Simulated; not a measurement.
Abridged output:

```
Pseudopotential: Rb, paw, valence charge 9
Pseudopotential: Zn, paw, valence charge 12
Pseudopotential: F, paw, valence charge 7
Crystal: 7 atoms, lattice volume = 120.204 Å³
Basis set: ecut = 420 eV, 2307 PW (Γ), exchange–correlation on 100×100×100 points (8 copies of the dense FFT grid, shifted against one another)
Bands: 36, of which v1, the nominal top of the filled ones, is band 29 counted from 1 (28 counted from 0)
Symmetry: 16 space group operations
k-points: 126 of 1331
Functional: x = pbe(κ = 0.804, μ = 0.2195149727645171), c = pbe(β = 0.06672455060314922)
SCF iter   1: F=—  HF=-13104.257071 eV  |F-HF|=—  |Δ(HF+E_count)|=         —  Δρ=1.78e-1  dr2=3.13e1  ethr=3.10e-3  ⟨swp⟩=7.9  Hψ=23050  notcnv=0  defer=22
SCF iter   2: F=—  HF=-13096.363548 eV  |F-HF|=—  |Δ(HF+E_count)|=    7.89e0  Δρ=6.14e-2  dr2=3.12e0  ethr=3.10e-3  ⟨swp⟩=4.1  Hψ=12802  notcnv=0  defer=291
SCF 1 converged in 13 iterations: F = -13095.241192 eV  dr2 = 8.77e-11
SCF converged after 13 iterations
Free energy (F): -13095.241192 eV
Internal energy: -13095.241192 eV  (E = F + TS)
E sigma→0 (E₀):  -13095.241192 eV
Fermi energy:    5.594048 eV
  E_disp       = -1.035715  (pairwise vdW)
--- Forces (eV/Å), atoms counted from 1 ---
  atom   1  Rb    -0.00000000     0.00000000    -0.00021548
  atom   2  Rb    -0.00000000     0.00000000     0.00021548
  atom   3  Zn    -0.00000000     0.00000000     0.00000000
  atom   4  F     -0.00000000     0.00000000    -0.00028625
  atom   5  F     -0.00000000     0.00000000     0.00028625
  atom   6  F      0.00000000     0.00000000     0.00000000
  atom   7  F      0.00000000     0.00000000     0.00000000
--- Stress (GPa, compression-positive) ---
        0.007454       0.000000       0.000000
        0.000000       0.007454      -0.000000
        0.000000      -0.000000      -0.004703
  P = ⅓ Tr σ = 0.0034 GPa (0.034 kbar)
```

Q: What was computed, and what are the main results?

A: Rb2ZnF4, 7 atoms in the cell, with PBE-D3(BJ), no spin-orbit coupling, earlier PAW set. The last SCF converged to F = -13095.241192 eV, or -1870.7487 eV per atom, at a pressure of 0.00 GPa. The total energy compares only with runs of the same code, potentials and settings.

No phonon test of stability was made. The cell is Rb2ZnF4 (space group I4/mmm, No. 139; a cell from a computed database, its experimental status unchecked).
